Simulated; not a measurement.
**Effect of Sn on a Zn site on ZnO**

Base system: a 24-atom supercell of ZnO in the wurtzite structure (space group P6_3mc, No. 186; a = 3.230 Å, c = 5.215 Å) at its relaxed geometry.

Now apply this change: one Zn atom is replaced by Sn, atoms relaxed at fixed cell, starting from a slightly rattled geometry.

Method: PBEsol, PAW, cutoff 420 eV, no SOC. k-mesh 4×4×4 (Γ-centred); smearing 0.01 eV (Fermi–Dirac).

Pressure: 5.1 GPa (base 0.0 GPa)
Gap of the supercell: 0.74 eV (base 0.70 eV); with Sn it lies above one more filled band than in the host, since Sn brings two more valence electrons than Zn
Total moment of the cell: 0.0 μB
Largest displacement of a host atom from its site in the perfect cell: 0.45 Å
Shift of the substituted atom off its lattice site: 0.28 Å

Final structure:

```yaml
crystal:
  lattice:
    - [4.84463, -2.79705, -5.21478]
    - [3.22975, 5.59410, 0.00000]
    - [1.61488, -2.79705, 5.21478]
  atoms:
    - { symbol: Sn, position: [0.10828, 0.29954, 0.08180] }
    - { symbol: Zn, position: [0.77461, 0.44412, 0.78300] }
    - { symbol: Zn, position: [0.44673, 0.61239, 0.44142] }
    - { symbol: Zn, position: [0.11001, 0.78109, 0.11648] }
    - { symbol: Zn, position: [0.77615, 0.93849, 0.78014] }
    - { symbol: Zn, position: [0.43867, 0.10882, 0.45794] }
    - { symbol: Zn, position: [0.70750, 0.30308, 0.23764] }
    - { symbol: Zn, position: [0.39572, 0.47089, 0.88064] }
    - { symbol: Zn, position: [0.05064, 0.64543, 0.57941] }
    - { symbol: Zn, position: [0.72159, 0.80471, 0.22864] }
    - { symbol: Zn, position: [0.40020, 0.95609, 0.89082] }
    - { symbol: Zn, position: [0.05059, 0.13730, 0.54542] }
    - { symbol: O, position: [0.90065, 0.38182, 0.52979] }
    - { symbol: O, position: [0.56806, 0.54759, 0.18863] }
    - { symbol: O, position: [0.24046, 0.71167, 0.87195] }
    - { symbol: O, position: [0.90246, 0.88488, 0.53075] }
    - { symbol: O, position: [0.56438, 0.04127, 0.20305] }
    - { symbol: O, position: [0.26542, 0.19028, 0.80772] }
    - { symbol: O, position: [0.81838, 0.23596, 0.97349] }
    - { symbol: O, position: [0.51821, 0.40989, 0.62742] }
    - { symbol: O, position: [0.18386, 0.60904, 0.34070] }
    - { symbol: O, position: [0.84801, 0.74113, 0.97586] }
    - { symbol: O, position: [0.51995, 0.90173, 0.63514] }
    - { symbol: O, position: [0.17592, 0.08507, 0.29071] }
```

Cost of the whole job for the changed cell (relaxation, final SCF and bands): about 26 core-minutes (a rough figure).

The cell is small, so the values are those of an ordered compound at a high defect concentration; dilute-limit values will differ. The defect cell was run with spin polarisation from a small starting moment on Sn, which died away: the result is non-magnetic.
